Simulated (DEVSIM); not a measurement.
Device: isotype n-n heterojunction Al0.25Ga0.75N/GaN, at 350 K.

| layer (left to right) | material | thickness (μm) | Nd (cm⁻³) | τn (s) | τp (s) |
|---|---|---|---|---|---|
| 1 | Al0.25Ga0.75N | 0.530 | 4.5e17 | 8.3e-10 | 8.3e-10 |
| 2 | GaN | 0.350 | 3.2e17 | 8.3e-10 | 8.3e-10 |

Left contact: ohmic. Right contact: ohmic. Voltage is applied to the left contact. Recombination: SRH at mid-gap, Auger. Mobility is μmin + (μ − μmin)/(1 + (N/Nref)^α).

The device is made up for the run: typed textbook-type constants, with dimensions and the other settings drawn at random. Values at 300 K; Nc and Nv go as T^1.5, mobilities as T to minus their exponent, the gap by Varshni's rule with the affinity fixed.

```csv
parameter,Al0.25Ga0.75N,GaN
gap (eV),3.91,3.43
affinity (eV),3.764,4.1
permittivity,9.35,9.5
Nc (cm⁻³),2.3e18,2.3e18
Nv (cm⁻³),4.6e19,4.6e19
μn (cm²/Vs),525,1200
μp (cm²/Vs),30,100
"μn,min",55,55
"μp,min",3,3
"Nref,n",2e17,2e17
"Nref,p",3e17,3e17
αn,1,1
αp,2,2
T exponent of μn,1.5,1.5
T exponent of μp,2,2
Cn (cm⁶/s),1e-30,1e-30
Cp (cm⁶/s),1e-30,1e-30
Varshni α (eV/K),0.00091,0.00091
Varshni β (K),830,830
```

Simulated with DEVSIM: 1D drift-diffusion, Boltzmann statistics, complete ionisation; no tunnelling, impact ionisation, image-force lowering or self-heating. Band offsets follow the typed affinities; no thermionic-emission limit at abrupt steps, no polarisation charge.

The doping Nd of layer 2 was swept, all else fixed.

| doping Nd of layer 2 (cm^-3) | potential step across the device at zero bias (V) |
|---|---|
| 9.6e15 | 0.452 |
| 3.2e16 | 0.416 |
| 9.6e16 | 0.383 |
| 3.2e17 | 0.346 |
| 9.6e17 | 0.313 |

From the first row to the last the potential step across the device at zero bias goes from 0.452 to 0.313.
